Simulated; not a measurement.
# B on the Si site + 1 H (3C silicon carbide host)

Computed with PBE, PAW (plane waves to 420 eV). Details: 64-site cell; 2×2×2 shifted k-points; start: the Si site; H antibonding at the neighbour; energies good to tenths of an eV.

Neighbours after relaxation, in Å: of the B atom: C 1.65, C 1.65, C 1.65, C 2.63, Si 2.75, Si 2.76, Si 2.76; of the H atom: C 1.10, Si 2.00, Si 2.00, Si 2.00, C 2.14, C 2.14, C 2.14.

Formation energies E_f are those of the neutral cell. Chemical conditions: C-rich (Δμ(Si) = -0.41 eV, Δμ(B) = -0.13 eV, Δμ(H) = -0.32 eV, bounded by B4C (Cm), CH4 molecule; only phases computed here count, gases as isolated molecules at 0 K); Si-rich (Δμ(Si) = 0.00 eV, Δμ(B) = -0.024 eV, Δμ(H) = -0.22 eV, bounded by B4C (Cm), CH4 molecule; only phases computed here count, gases as isolated molecules at 0 K). Reference phases: B: alpha boron, H: H2 molecule in a box, Si: silicon.

```
charge         moment (μB)  largest move off a lattice site (Å)  E_f, C-rich (eV)  E_f, Si-rich (eV)
------  ------------------  -----------------------------------  ----------------  -----------------
0       not spin-polarised                                 0.42              2.77               2.97
```

Not the lowest form: the same atoms on another site or from another start ended lower, by 1.15 eV at charge 0.
